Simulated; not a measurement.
# TiN, response to strain

Consider TiN in the rock salt structure (space group Fm-3m, No. 225; a = 4.247 Å; relaxed with 0.1 eV smearing). Axes: x, y, z lie along the cube axes.

Strains are applied to the cell and any free atomic positions relax; under biaxial strain the out-of-plane vector relaxes too.

The values are results of PBE (PAW, spin-orbit coupling left out), earlier PAW set, not measurements.

Notes on the quantities. energy relative to the base: free energy F.

```csv
case,space group,energy relative to the base,shortest interatomic distance
base,Fm-3m (No. 225),0 meV/atom,4.013 bohr
"biaxial strain −0.64 %, plane normal [110], relaxed out of plane",Immm (No. 71),+1.4 meV/atom,3.988 bohr
isotropic strain −1.09 %,Fm-3m (No. 225),+9.1 meV/atom,3.969 bohr
isotropic strain +4.15 %,Fm-3m (No. 225),+112 meV/atom,4.180 bohr
uniaxial strain ε_xx = −0.34 %,I4/mmm (No. 139),+0.2 meV/atom,___
```

Question: Fill in the withheld entries from the trend.

Answer: 
- uniaxial strain ε_xx = −0.34 %, shortest interatomic distance: 4.000 bohr

Whether these cells are dynamically stable was not tested. All final runs are without spin polarisation. An odd electron count without spin: TiN.
